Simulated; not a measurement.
Consider PtAs2 (space group Pa-3, No. 205; a = 6.0584 Å).

All numbers come from PBE (PAW, no spin-orbit coupling), earlier PAW set.

Base values:

| Quantity | Value |
|---|---|
| Pressure | 0.0 GPa |

Perturbation: the cell is scaled by 1.0596 in all directions, atoms relaxed at fixed cell.

Question: How does this affect the pressure?

Answer: The pressure goes from zero to -14.9 GPa.

Question: What happens to the energy relative to the base?

Answer: The energy grows by 195 meV/atom.

The mesh was chosen for an insulator and is coarse for the gapless case. The cells carry an imposed strain or load. No phonon test of stability was made. The final runs are not spin-polarised.
